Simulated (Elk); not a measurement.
**Short convergence ladders for Re (P-3m1, 2 atoms in the cell)**

```yaml
crystal:
  lattice:
    - [1.37310, -2.37828, 0.00000]
    - [1.37310, 2.37828, 0.00000]
    - [0.00000, 0.00000, 4.43770]
  atoms:
    - { symbol: Re, position: [0.33333, 0.66667, 0.26127] }
    - { symbol: Re, position: [0.66667, 0.33333, 0.75000] }
```

Base method: PBE, all-electron FP-LAPW, Elk's shipped species files, APW+lo basis with extra local orbitals in Elk.

Base settings: xctype = 20; rgkmax = 8; stype = 3; swidth = 0.00367493 Ha; ngridk = 6 6 4; gmaxvr = 16 1/bohr; nxlo = 2; lorbcnd = true; rmtscf = 0.85; lmaxi = 2.

Core times come from one kind of shared machine, to one figure; runs under 30 s give none.

**The k-point mesh**

The second cell is the first with its lattice scaled by 0.98.

Only quantities that move along the ladder and can be compared are tabulated.

| ngridk | free energy less the last step's (meV/atom) | energy of the compressed cell less the first (meV/atom) |
|---|---|---|
| 2 2 2 | 527.97 | 101.35 |
| 4 4 2 | 63.25 | 140.52 |
| 5 5 3 | -20.26 | 127.40 |
| 6 6 4 | -0.66 | 142.20 |
| 7 7 4 | -6.85 | 139.67 |
| 9 9 5 | 1.66 | 139.04 |
| 11 11 6 | 1.82 | 139.85 |
| 16 16 9 | 0.00 | 139.20 |

Coarsest ngridk that holds the free energy within 5 meV/atom of the last step, with all finer ones: 9 9 5; the step before is off by 6.9 meV/atom.

Coarsest ngridk that holds the energy of the compressed cell less the first within 2 meV/atom of the last step, with all finer ones: 7 7 4; the step before is off by 3.0 meV/atom.

**The k-point mesh at a smearing width of 0.05 eV**

In this ladder: swidth = 0.00183747 Ha.

Only quantities that move along the ladder and can be compared are tabulated.

| ngridk | free energy less the last step's (meV/atom) | core time / last (rough) |
|---|---|---|
| 5 5 3 | -19.84 | – |
| 6 6 3 | -14.32 | – |
| 7 7 4 | -5.76 | 0.1 |
| 8 8 5 | -1.51 | – |
| 10 10 6 | 0.47 | 0.3 |
| 15 15 8 | -0.52 | 0.5 |
| 18 18 10 | 0.00 | 1 |

Coarsest ngridk that holds the free energy within 5 meV/atom of the last step, with all finer ones: 8 8 5; the step before is off by 5.8 meV/atom.

**The width of Gaussian smearing**

In this ladder: stype = 0; ngridk = 10 10 7.

Narrow widths need finer meshes than wide ones, so the last steps can hold mesh noise.

Only quantities that move along the ladder and can be compared are tabulated; pressure and forces are left out, as mesh noise rules them at narrow widths.

| swidth | total energy (no entropy term) less the last step's (meV/atom) | core time / last (rough) |
|---|---|---|
| 0.0367493 Ha | 218.60 | 0.6 |
| 0.0183747 Ha | 56.09 | 0.5 |
| 0.0110248 Ha | 16.82 | 0.8 |
| 0.00367493 Ha | 0.00 | 1 |

Widest swidth that holds the total energy (no entropy term) within 5 meV/atom: not settled: the last two steps still differ by 17 meV/atom, over half the tolerance, so the ladder does not show it.

On the base run: the starting cell has typed, rounded lattice constants, without a prior relaxation at this level. Its lattice was rescaled by up to half a per cent. One atom was moved a little off its site on purpose. Spin polarisation is off. Values depend on the basis (sphere radii, cutoffs, local orbitals), which need not be converged. Without a gap this mesh is coarse (it stands for a supercell whose shortest vector is 16 Å).

Left out of this page: 2 runs of the series outside the window shown, repeating another row's setting, or not comparable.
